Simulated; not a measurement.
**Ti(Si,Ge)2 alloys, TiSi2 (C54) type start, 24-atom cells**

Cells and atoms relaxed. Order is of the mixed sites (0 random, negative unlike neighbours favoured); cells of high symmetry are ordered arrangements. Sheared cells and those that changed their type are left out. Enthalpies are against end members in the TiSi2 (C54) type type. The TiSi2 (C54) type type need not be the stable form of every end member, so that mixing against the stable forms can cost more.

Level of theory: PBE (plane waves to 420 eV, PAW). Scalar-relativistic, without spin–orbit coupling; the runs are not spin-polarised.

| site fractions | space group | order in the first shell | volume (Å³/atom) | mixing enthalpy (meV a site of the first mixed sublattice) |
|---|---|---|---|---|
| (1) Si 0.125, Ge 0.875 | C2 | -0.14 | 15.91 | 14 |
| (2) Si 0.250, Ge 0.750 | P1 | -0.11 | 15.66 | 20 |
| (3) Si 0.500, Ge 0.500 | P1 | 0.00 | 15.16 | 28 |
| (4) Si 0.500, Ge 0.500 | Fdd2 | -1.00 | 15.15 | 38 |
| (5) Si 0.500, Ge 0.500 | C2 | +0.50 | 15.17 | 27 |
| (6) Si 0.750, Ge 0.250 | P1 | -0.11 | 14.66 | 21 |
| (7) Si 0.875, Ge 0.125 | C2 | -0.14 | (withheld) | 15 |

**Question.** Complete the blanks.

**Answer.** 
- (7) Si 0.875, Ge 0.125, volume (Å³/atom): 14.42
